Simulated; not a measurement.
Terminations of the (100) surface of rock-salt TaC, measured from the surface 'clean 1x1'. Atoms come from or go to: Al: fcc Al, B: alpha boron, C: graphite, Cu: fcc Cu, Pt: fcc Pt, Sc: hcp Sc, Si: silicon, Ta: bcc Ta, Ti: hcp Ti, W: bcc W, Y: hcp Y, Zr: hcp Zr. ΔE is the energy of forming the row's surface from that one (negative: more stable at these reservoirs); the vacuum level's shift is aligned on the shared bottom. No zero-point or thermal terms. These are constructed structures in small cells; real faces may alloy, dewet or reconstruct in larger ones, and not all known structures of the face are among them. Slabs of six TaC planes, plus the added layer where there is one, Fermi-Dirac smearing of 0.1 eV. Bottom of the slabs: a bare face, its two planes held. Relaxed from the named starts with such symmetry as they have, on meshes of like density; energies extrapolated to zero smearing; no spin-orbit coupling, no U. Spin-polarised runs, if any, are marked in brackets, and their order is one that fits the cell; the others ran without spin. A dash marks a value that is undefined for that row (no clear gap, or no work function of a gapped slab) or was not read reliably on its mesh.

All values below come from PBE (plane waves to 420 eV, PAW).

```tsv
surface	atoms added per 1x1	ΔE per 1x1 (eV)	shift of the vacuum level (eV)	work function (eV)
a layer of Ta, one atom over each Ta	+1 Ta	(withheld)	0.53	4.26
Y on half the Ta sites of the top plane, c(2x2)	-0.5 Ta, +0.5 Y	(withheld)	-1.27	2.43
Y on all Ta sites of the second plane	-1 Ta, +1 Y	1.41	0.69	4.36
B on half the C sites of the top plane, c(2x2)	+0.5 B, -0.5 C	(withheld)	0.40	4.09
W on all Ta sites of the top plane	-1 Ta, +1 W	1.68	0.57	4.27
Sc on half the Ta sites of the top plane, c(2x2)	+0.5 Sc, -0.5 Ta	-0.26	-0.19	3.52
Zr on all Ta sites of the top plane	-1 Ta, +1 Zr	-0.41	-0.53	3.17
a layer of Al, one atom over each C	+1 Al	0.15	0.70	4.39
a layer of Pt, one atom over each C	+1 Pt	0.42	1.14	4.86
a layer of Cu, one atom over each Ta	+1 Cu	1.48	0.38	4.09
Si on half the Ta sites of the top plane, c(2x2)	+0.5 Si, -0.5 Ta	(withheld)	0.62	4.32
a layer of Ti, one atom over each C	+1 Ti	0.16	-0.08	3.61
```

Problem. What belongs in the gaps?

Solution. 
- a layer of Ta, one atom over each Ta, ΔE per 1x1 (eV): 3.67
- Y on half the Ta sites of the top plane, c(2x2), ΔE per 1x1 (eV): 0.14
- B on half the C sites of the top plane, c(2x2), ΔE per 1x1 (eV): -0.03
- Si on half the Ta sites of the top plane, c(2x2), ΔE per 1x1 (eV): 1.84
